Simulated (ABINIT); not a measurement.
**ABINIT run on PdIn (P1, 2 atoms in the cell): self-consistent single point**

Computed with PBE, PAW (JTH v2.0 PBE PAW) (plane waves; ABINIT 10.0.3).

Input as run:

```
# PdIn, JTH v2.0 PBE PAW
pp_dirpath "./"
pseudos "In.GGA_PBE-JTH.xml, Pd.GGA_PBE-JTH.xml"
acell 3*1.0 Angstrom
rprim
         3.2500000000    0.0000000000    0.0000000000
         0.0000000000    3.2500000000    0.0000000000
         0.0000000000    0.0000000000    3.2500000000
natom 2
ntypat 2
znucl 49 46
typat 1 2
xred
         0.5013010000    0.4983590000    0.4934660000
         0.9986990000    0.0016410000    0.0065340000
ecut 24 Ha
pawecutdg 48 Ha
ixc 11
occopt 7
tsmear 0.00499791
nband 22
kptopt 1
ngkpt 8 8 8
nshiftk 1
shiftk 0 0 0
nstep 50
tolvrs 1.0e-12
prtwf 0
prtden 0
enunit 2
```

The program printed (abridged):

```
 Symmetries : space group P1 (#  1); Bravais aP (primitive triclinic)

 -outvars: echo values of preprocessed input variables --------
            acell      1.8897261329E+00  1.8897261329E+00  1.8897261329E+00 Bohr
             ecut      2.40000000E+01 Hartree
           enunit           2
              ixc          11
         kptrlatt        8    0    0      0    8    0      0    0    8
          kptrlen      4.91328795E+01
            natom           2
            nband          22
            ngfft          30      30      30
          ngfftdg          40      40      40
             nkpt         260
            nstep          50
             nsym           1
           ntypat           2
           occopt           7
        pawecutdg      4.80000000E+01 Hartree
            rprim      3.2500000000E+00  0.0000000000E+00  0.0000000000E+00
                       0.0000000000E+00  3.2500000000E+00  0.0000000000E+00
                       0.0000000000E+00  0.0000000000E+00  3.2500000000E+00
          spgroup           1
           tolvrs      1.00000000E-12
           tsmear      4.99791000E-03 Hartree
            typat      1  2
           useylm           1
             xred      5.0130100000E-01  4.9835900000E-01  4.9346600000E-01
                       9.9869900000E-01  1.6410000000E-03  6.5340000000E-03
            znucl       49.00000   46.00000

== DATASET  1 ==================================================================

 Exchange-correlation functional for the present dataset will be:
  GGA: Perdew-Burke-Ernzerhof functional - ixc=11
 Citation for XC functional:
  J.P.Perdew, K.Burke, M.Ernzerhof, PRL 77, 3865 (1996)

 Real(R)+Recip(G) space primitive vectors, cartesian coordinates (Bohr,Bohr^-1):
 R(1)=  6.1416099  0.0000000  0.0000000  G(1)=  0.1628238  0.0000000  0.0000000
 R(2)=  0.0000000  6.1416099  0.0000000  G(2)=  0.0000000  0.1628238  0.0000000
 R(3)=  0.0000000  0.0000000  6.1416099  G(3)=  0.0000000  0.0000000  0.1628238
 Unit cell volume ucvol=  2.3165767E+02 bohr^3
 Angles (23,13,12)=  9.00000000E+01  9.00000000E+01  9.00000000E+01 degrees

 Coarse grid specifications (used for wave-functions):

 getcut: wavevector=  0.0000  0.0000  0.0000  ngfft=  30  30  30
         ecut(hartree)=     24.000   => boxcut(ratio)=   2.21497

 Fine grid specifications (used for densities):

 getcut: wavevector=  0.0000  0.0000  0.0000  ngfft=  40  40  40
         ecut(hartree)=     48.000   => boxcut(ratio)=   2.08830

   2.20668918E+03                                ecore*ucvol(ha*bohr**3)

_setup2: Arith. and geom. avg. npw (full set) are    1301.291    1301.273

--- !BeginCycle
solver: {iscf: 17, nstep: 50, nline: 4, wfoptalg: 10, }
tolerances: {tolvrs: 1.00E-12, }
...

     iter   Etot(hartree)      deltaE(h)  residm     nres2
 ETOT  1  -179.29962221945    -1.793E+02 6.450E+01 4.680E+01
 ETOT  2  -186.86799353372    -7.568E+00 3.062E-01 1.336E+01
 ETOT  3  -186.88857589275    -2.058E-02 9.512E-02 3.935E+00
 ETOT  4  -186.89626260098    -7.687E-03 4.487E-02 3.156E+00
 ETOT  5  -186.89392182836     2.341E-03 2.348E-02 6.844E-01
 ETOT  6  -186.89319493871     7.269E-04 1.242E-02 3.997E-02
   [... 17 lines left out ...]
 ETOT 24  -186.89301800008     2.925E-11 9.231E-05 1.339E-09
 ETOT 25  -186.89301800009    -1.216E-11 5.438E-05 1.560E-10
 ETOT 26  -186.89301800010    -9.038E-12 6.850E-05 4.056E-11
 ETOT 27  -186.89301800010     1.421E-12 3.992E-05 1.056E-11
 ETOT 28  -186.89301800009     1.876E-12 5.049E-05 1.650E-13

 At SCF step   28       nres2   =  1.65E-13 < tolvrs=  1.00E-12 =>converged.

 Cartesian components of stress tensor (hartree/bohr^3)
  sigma(1 1)= -2.18877818E-04  sigma(3 2)= -1.87498356E-06
  sigma(2 2)= -2.18804744E-04  sigma(3 1)=  1.49351720E-06
  sigma(3 3)= -2.17648798E-04  sigma(2 1)=  3.77833594E-07

 ----iterations are completed or convergence reached----

 reduced coordinates (array xred) for    2 atoms
       0.501301000000      0.498359000000      0.493466000000
       0.998699000000      0.001641000000      0.006534000000
 cartesian forces (eV/Angstrom) at end:
    1     -0.04145702885640     0.05229314001717     0.19880698749418
    2      0.04145702885640    -0.05229314001717    -0.19880698749418
 frms,max,avg= 1.2107501E-01 1.9880699E-01  -2.746E-04  2.804E-04  9.126E-04 e/A
 length scales=  1.889726132886  1.889726132886  1.889726132886 bohr
              =  1.000000000000  1.000000000000  1.000000000000 angstroms
 Fermi (or HOMO) energy (hartree) =   0.37923   Average Vxc (hartree)=  -0.44334
 Eigenvalues (hartree) for nkpt= 260  k points:
 kpt#   1, nband= 22, wtk=  0.00195, kpt=  0.0000  0.0000  0.0000 (reduced coord)
  -2.72743   -1.46876   -1.46875   -1.46872   -0.17044   -0.17043   -0.15456   -0.15453
  -0.15452    0.00521    0.23793    0.23799    0.29635    0.29636    0.29637    0.53864
   0.53865    0.53896    0.73575    0.77534    0.77558    0.97645
      occupation numbers for kpt#   1
   2.00000    2.00000    2.00000    2.00000    2.00000    2.00000    2.00000    2.00000
   2.00000    2.00000    2.00000    2.00000    2.00000    2.00000    2.00000    0.00000
   0.00000    0.00000    0.00000    0.00000    0.00000    0.00000
 prteigrs : prtvol=0 or 1, do not print more k-points.

 Fermi (or HOMO) energy (eV) =  10.31924   Average Vxc (eV)= -12.06400
 Eigenvalues (   eV  ) for nkpt= 260  k points:
 kpt#   1, nband= 22, wtk=  0.00195, kpt=  0.0000  0.0000  0.0000 (reduced coord)
 -74.21713  -39.96692  -39.96676  -39.96587   -4.63795   -4.63760   -4.20569   -4.20496
  -4.20478    0.14191    6.47450    6.47606    8.06415    8.06442    8.06457   14.65706
  14.65730   14.66587   20.02066   21.09796   21.10451   26.57056
 prteigrs : prtvol=0 or 1, do not print more k-points.

--- !EnergyTerms
comment             : Components of total free energy in Hartree
kinetic             :  2.71756484493117E+01
hartree             :  3.36296267399992E+01
xc                  : -1.18473698795146E+01
Ewald energy        : -1.44417277226128E+02
psp_core            :  9.52564681635819E+00
local_psp           : -1.02398597562561E+02
spherical_terms     :  1.43970958323063E+00
internal            : -1.86892613079303E+02
'-kT*entropy'       : -4.05069659948715E-04
total_energy        : -1.86893018148963E+02
total_energy_eV     : -5.08561765760539E+03
...

-Cartesian components of stress tensor (GPa)         [Pressure=  6.4268E+00 GPa]
- sigma(1 1)= -6.43960664E+00  sigma(3 2)= -5.51639115E-02
- sigma(2 2)= -6.43745674E+00  sigma(3 1)=  4.39407855E-02
- sigma(3 3)= -6.40344763E+00  sigma(2 1)=  1.11162462E-02

 Calculation completed.
```

The run converged in 28 iterations.

The starting cell has typed, rounded lattice constants, without a prior relaxation at this level. Its atoms were displaced at random from the sites of space group no. 221. Spin polarisation is off. With a pressure of about 6 GPa the cell is away from its equilibrium volume at this level.

These are the values that this program gave, and no reference: the one-centre exchange-correlation terms come from a truncated expansion.

Cost on one core of a shared machine: roughly 10 min.
